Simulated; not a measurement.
## AlN: response to strain

The reference is AlN in the wurtzite structure (space group P6_3mc, No. 186; a = 3.114 Å, c = 4.983 Å).

Strains are applied to the cell and any free atomic positions relax.

Method: PBEsol, PAW, 420 eV (no spin-orbit coupling).

```
isotropic strain (%)  band gap (eV)
--------------------  -------------
0                              4.09
0.6                            3.94
1.2                               ?
1.8                            3.64
2.4                            3.50
3                              3.36
```

### Question
Fit E_g = E₀ + Dε (ε in %) to the rows shown and predict the withheld row.

### Answer
Least squares on the printed values gives E₀ = 4.09 eV, D = -244 meV per % of strain (largest residual 0.01 eV); this predicts 3.79 eV, and the run gives 3.79 eV, in agreement.

No phonon test of stability was made.
